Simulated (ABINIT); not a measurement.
ABINIT 10.0.3, DFT, PBE, plane waves, JTH v2.0 PBE PAW: TiC, atoms displaced (from the phase in space group 225, mp-631), 2 atoms. Basis and mesh were picked for this test and aren't claimed converged.

| Item | Result |
|---|---|
| cell | 3.06, 3.06, 3.06 Å; 60, 60, 60° |
| distance to the nearest atom | 2.15 to 2.15 Å |
| task | md |
| ecut | 22 Ha |
| pawecutdg | 44 Ha |
| nband | 16 |
| k mesh (ngkpt) | 8×8×8 |
| shiftk | 0×0×0 |
| nstep | 100 |
| occopt | 7 |
| tsmear | 0.002 Ha |
| diemac | 12 |
| prtwf | 0 |
| prtden | 0 |
| paral_kgb | 1 |
| ranks over k-points and spins (np_spkpt) | 2 |
| ranks over bands (npband) | 1 |
| ranks over FFT planes (npfft) | 1 |
| bands a rank in one block (bandpp) | 16 |
| wfoptalg | 114 |
| ionmov | 12 |
| ntime | 6 |
| dtion | 40 |
| mdtemp | 600×600 |
| tolrff | 0.02 |
| nline | 4 (default) |
| iscf | 17 (default) |
| npulayit | 7 (default) |
| diemix | 0.7 (default) |
| dielng | 1.07748 (default) |
| kptopt | 1 (default) |
| k-points after symmetry | 260 |
| bands | 16 |
| symmetry operations | 1 |

One run each.

All on 2 ranks. The settings tried:
- densfor_pred = 2
- densfor_pred = 3
- densfor_pred = 0
- densfor_pred = 5
- densfor_pred = 6 (default)
- densfor_pred = 1

Name the extremes by SCF iterations (all steps, the first included): fewest, most, and any that don't converge.

Fewest SCF iterations (all steps, the first included), with those close behind: densfor_pred = 6 (default) (24); densfor_pred = 5 (26). Most among those that reach the base run's result: densfor_pred = 0 (45); densfor_pred = 2 (42). All converged.

```csv
setting,"SCF iterations (all steps, the first included)",end
densfor_pred = 6 (default),24,converged
densfor_pred = 5,26,converged
densfor_pred = 3,39,converged
densfor_pred = 1,39,converged
densfor_pred = 2,42,converged
densfor_pred = 0,45,converged
```

5 planned settings were not run, for want of time.
